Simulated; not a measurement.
Output of an unnamed-code run (abridged):

```
WARN basis.ecutwfc = 420 eV, the default
Pseudopotentials: kind: paw
Pseudopotential: Sr, paw, valence charge 10
Pseudopotential: Zn, paw, valence charge 12
Crystal: 6 atoms, lattice volume = 141.401 Å³
Basis set: ecut = 420 eV, 2723 PW (Γ), exchange–correlation on 80×80×80 points (8 copies of the dense FFT grid, shifted against one another)
Bands: 41, of which v1, the nominal top of the filled ones, is band 34 counted from 1 (33 counted from 0)
Symmetry: 8 space group operations
Space group: Imma (ITA 74), of the structure as read, at distance tolerance 5.2e-5 Å
k-points: 18 of 64
PAW frozen core: Sr, regenerated for the run's functional, and the local potential with it
PAW frozen core: Zn, regenerated for the run's functional, and the local potential with it
Initial density: superposition of atomic densities (chi_scale 0.1, normalization cell, long waves kept (reshape's long-wave potential 0.00 eV rms))
Initial wavefunctions: pseudopotential atomic-orbital guess
Eigensolver: davidson
Functional: x = pbesol(κ = 0.804, μ = 0.12345679012345678), c = pbesol(β = 0.046)
SCF iter   1: F=—  HF=-20112.636425 eV  |F-HF|=—  |Δ(HF+E_count)|=         —  Δρ=9.69e-2  dr2=1.30e1  ethr=3.10e-3  ⟨swp⟩=10.7  Hψ=4333  notcnv=0
all-band conjugate gradients solve this SCF's bands
preconditioner: auto → Kerker (q_TF=auto, 2.415 Å⁻¹)
SCF iter   2: F=—  HF=-20110.219300 eV  |F-HF|=—  |Δ(HF+E_count)|=    2.42e0  Δρ=3.71e-2  dr2=1.33e0  ethr=3.10e-3  ⟨swp⟩=4.2  Hψ=1676  notcnv=0  defer=24
SCF iter   3: F=—  HF=-20109.568059 eV  |F-HF|=—  |Δ(HF+E_count)|=   6.51e-1  Δρ=1.60e-2  dr2=9.19e-1  ethr=1.96e-3  ⟨swp⟩=2.2  Hψ=1452  notcnv=0  defer=25
SCF iter   4: F=—  HF=-20109.362387 eV  |F-HF|=—  |Δ(HF+E_count)|=   2.06e-1  Δρ=7.98e-3  dr2=1.45e-1  ethr=1.35e-3  ⟨swp⟩=4.0  Hψ=1530  notcnv=0  defer=24
SCF iter   5: F=—  HF=-20109.335143 eV  |F-HF|=—  |Δ(HF+E_count)|=   2.72e-2  Δρ=1.74e-3  dr2=6.53e-3  ethr=2.13e-4  ⟨swp⟩=2.8  Hψ=1298  notcnv=0  defer=24
SCF iter   6: F=—  HF=-20109.333263 eV  |F-HF|=—  |Δ(HF+E_count)|=   1.88e-3  Δρ=6.45e-4  dr2=5.70e-4  ethr=9.61e-6  ⟨swp⟩=2.1  Hψ=1457  notcnv=0  defer=24
SCF iter   7: F=—  HF=-20109.333127 eV  |F-HF|=—  |Δ(HF+E_count)|=   1.36e-4  Δρ=6.27e-5  dr2=9.30e-6  ethr=8.39e-7  ⟨swp⟩=2.1  Hψ=1189  notcnv=0  defer=24
SCF iter   8: F=—  HF=-20109.333128 eV  |F-HF|=—  |Δ(HF+E_count)|=   1.65e-6  Δρ=2.67e-5  dr2=1.31e-6  ethr=1.37e-8  ⟨swp⟩=2.3  Hψ=1337  notcnv=0  defer=24
SCF iter   9: F=—  HF=-20109.333128 eV  |F-HF|=—  |Δ(HF+E_count)|=   4.57e-8  Δρ=6.29e-6  dr2=1.02e-7  ethr=1.92e-9  ⟨swp⟩=2.4  Hψ=1031  notcnv=0  defer=24
SCF iter  10: F=-20109.333128 eV  HF=-20109.333128 eV  |F-HF|=2.11e-9  |Δ(HF+E_count)|=   1.55e-8  Δρ=1.23e-6  dr2=4.85e-9  ethr=1.47e-10  ⟨swp⟩=14.4  Hψ=3800  notcnv=0
SCF 1 converged in 10 iterations: F = -20109.333128 eV  dr2 = 4.85e-9
SCF converged after 10 iterations
Free energy (F): -20109.333128 eV
Harris-Foulkes:  -20109.333128 eV  (|F-HF|=2.11e-9)
Internal energy: -20109.300079 eV  (E = F + TS)
E sigma→0 (E₀):  -20109.316604 eV
Entropy (-TS):   -0.033049 eV (-5.508 meV/atom)
Fermi energy:    8.409120 eV
--- Per-component energies (eV) ---
  E_band       = -94.005801
  E_kinetic    = 1054.420210
  E_local      = -9551.932699  (includes V_loc(G=0)·N_el)
  E_nonlocal   = 3737.126678
  E_hartree    = 3464.204396
  E_xc         = -657.567497
  E_vxc        = -514.818715  (∫ρ·V_xc dr)
  E_paw        = -12709.474914  (= ΣΔE_a)
  E_vpaw       = -1747.207371  (= ΣTr[D̂ρ^β])
  E_aug_tail   = -0.001055  (compensation charges beyond the density's cutoff)
  E_ewald      = -5449.533317
  E_core_change = 3.458119  (= ΣΔE_core)
  E_smearing   = -0.033049  (= −TS)
  E_closure    = -0.000000  (closes the sum)
  Σ components = -20109.333128   (vs F -20109.333128, Δ=0.00e0)
--- Forces (eV/Å), atoms counted from 1 ---
  atom   1  Sr     0.00000000     0.00000000    -0.03327899
  atom   2  Sr     0.00000000     0.00000000     0.03327899
  atom   3  Zn     0.00000000    -0.05775957     0.05372924
  atom   4  Zn     0.00000000     0.05775957    -0.05372924
  atom   5  Zn     0.00000000     0.05775957     0.05372924
  atom   6  Zn     0.00000000    -0.05775957    -0.05372924
  max |Σ_I F_I| component: 1.39e-17 eV/Å
--- Stress (GPa, compression-positive) ---
       -1.542675       0.000000       0.000000
        0.000000      -2.323241       0.000000
        0.000000       0.000000      -1.650694
  P = ⅓ Tr σ = -1.8389 GPa (-18.389 kbar)
  The stress holds the Pulay correction. Without it, at fixed plane waves, as pw.x and ABINIT print it: P = -1.8798 GPa
--- Band table (eV; the first three rows and the last of 18) ---
  k-point 0: bands = ["-26.9793", "-26.9446", "-9.1765", "-9.1449", "-9.0543", "-9.0016", "-8.9840", "-8.9470", "0.9503", "1.1505", "1.1663", "1.1747", "1.2023", "1.2033", "1.2413", "1.2468", "1.2991", "1.3404", "1.3880", "1.4314", "1.4483", [...]
  k-point 1: bands = ["-26.9735", "-26.9490", "-9.1731", "-9.1247", "-9.1005", "-9.0072", "-8.9832", "-8.9712", "1.0843", "1.0960", "1.1401", "1.1669", "1.2020", "1.2097", "1.2284", "1.2753", "1.2917", "1.3673", "1.4199", "1.4221", "1.4778", [...]
  k-point 2: bands = ["-26.9605", "-26.9605", "-9.1631", "-9.1631", "-9.0525", "-9.0525", "-8.9896", "-8.9896", "1.0705", "1.0705", "1.1442", "1.1442", "1.1790", "1.1790", "1.2290", "1.2290", "1.3653", "1.3653", "1.4016", "1.4016", "1.5126", [...]
  k-point 17: bands = ["-26.9649", "-26.9585", "-9.2112", "-9.2033", "-9.0840", "-8.9868", "-8.9547", "-8.9085", "1.0876", "1.0953", "1.1138", "1.2009", "1.2039", "1.2357", "1.2715", "1.2718", "1.2896", "1.3164", "1.4181", "1.4348", "1.4521", [...]
```

The structure:

```xyz
6
Lattice="-2.3761 3.8744 3.8400 2.3761 -3.8744 3.8400 2.3761 3.8744 -3.8400" Properties=species:S:1:pos:R:3 pbc="T T T"
Sr     0.0000     1.9372     0.4106
Sr     2.3761     1.9372     3.4293
Zn     0.0000     0.5339     5.0963
Zn     2.3761     3.3405    -1.2564
Zn     2.3761    -0.5339     1.2564
Zn     0.0000     4.4083     2.5836
```

### Question
Write an input that gives this output.

### Answer
Other spellings and defaults could give the same log, and not every line can be read from it. The input that was run (DFT, PBEsol, plane waves, PAW files made with PBE):

Unnamed-code input:
```yaml
crystal:
  lattice:
    - [-2.376075, 3.874412, 3.839951]
    - [2.376075, -3.874412, 3.839951]
    - [2.376075, 3.874412, -3.839951]
  atoms:
    - { symbol: Sr, position: [0.303470, 0.053470, 0.250000] }
    - { symbol: Sr, position: [0.696530, 0.946530, 0.750000] }
    - { symbol: Zn, position: [0.732490, 0.663590, 0.068900] }
    - { symbol: Zn, position: [0.267510, 0.336410, 0.931100] }
    - { symbol: Zn, position: [0.094690, 0.663590, 0.431100] }
    - { symbol: Zn, position: [0.905310, 0.336410, 0.568900] }
kpoints:
  mp_grid: { grid: [4, 4, 4] }
hamiltonian:
  xc: pbesol
  pseudopotentials: { paw: { folder: ./paw }, kind: paw }
scf:
  occupations: { method: gaussian, width: 0.01 Ry }
output:
  forces: true
  eigenvalues: true
  stress: true
```

The starting cell comes from a database of computed structures (which also holds hypothetical and non-ambient phases and stackings), without a prior relaxation at this level. Its lattice was rescaled by a random factor within 2.5 % of one. The unnamed code's pressure includes its estimate of the finite-basis (Pulay) stress.

The unnamed code is an electronic-structure program.
